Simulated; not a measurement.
Consider P (space group Cmce, No. 64; a = 3.323 Å, b = 10.186 Å, c = 4.158 Å; layered, stacked along the Cartesian y axis; relaxed with 0.1 eV smearing). Axes: x, y, z lie along a, b, c of the conventional cell.

The values are results of PBE-D3(BJ), scalar-relativistic without spin-orbit coupling, earlier PAW set, not measurements.

Modification: the cell is compressed by 4.53 % along z with no lateral relaxation; the atoms relax in the strained cell.

Q: Predict the stress tensor and what it implies for the stiffness.

A: Stress of the strained cell less that of the base (GPa, compression positive):
```
    2.2     0.0     0.0
    0.0     0.0     0.0
    0.0     0.0     1.8
```

Then −Δσ_ii/ε with ε = -0.0453 gives secant stiffness values (nonlinear terms included at this strain): C33 ≈ 40 GPa and C13 ≈ 49 GPa.

As a check, the harmonic strain energy −½ V₀ Δσ:ε is 4.5 meV/atom; the computed energy rise is 4.5 meV/atom.

Whether these cells are dynamically stable was not tested.
